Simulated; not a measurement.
Functionals compared on Cl on the 1x1 (01-12) surface of corundum (cut with top plane 2 O), one in a 1x1 cell, started at the site 'top Al', in the program (plane waves, PAW). The structure was relaxed with PBE; the other rows are single points on it, each with its references at the same level. Cutoff 420 eV (500 eV for r2SCAN). The points keep PBE's geometry, so the relaxation of a polaron and the settling of charge on one site are left out.

Host crystal: corundum, with a band gap (PBE, scalar-relativistic without spin-orbit coupling).

Set-up: 31 atoms, 9.1 Å thick at the start under the adsorbate (thin: gaps and levels are the slab's own); mesh 4x4x1; 0.01 eV smearing; dipole correction on; 14 atoms held, the rest relaxed; no symmetry held; spin-polarised, ending with about 1.0 μB a cell; orders that need a larger cell were not tried, no spin-orbit, no U, no dispersion correction. At the end it is bonded to Al. In PBE it is, or lies within 0.03 eV of, the lowest of the starts that converged. These notes are the PBE run's. RPBE: The program's check for a lower electronic state was not made. r2SCAN: The program's check for a lower electronic state was not made. Adsorption energies are against ½ Cl2(g). A negative adsorption energy means that the adsorbate is more stable on the surface than in its reference.

```csv
functional,adsorption energy (eV),gap of the slab on its k-mesh (eV),highest filled level below the top vacuum level (eV),magnetic moment of the cell (μB),rough cost of the single point
PBE,0.06,0.19,7.46,1.00,–
RPBE,0.16,0.19,7.39,1.00,roughly 3 core-minutes
r2SCAN,-0.07,0.37,7.70,1.00,around 6 core-minutes (rough)
```

The program is a first-principles code.
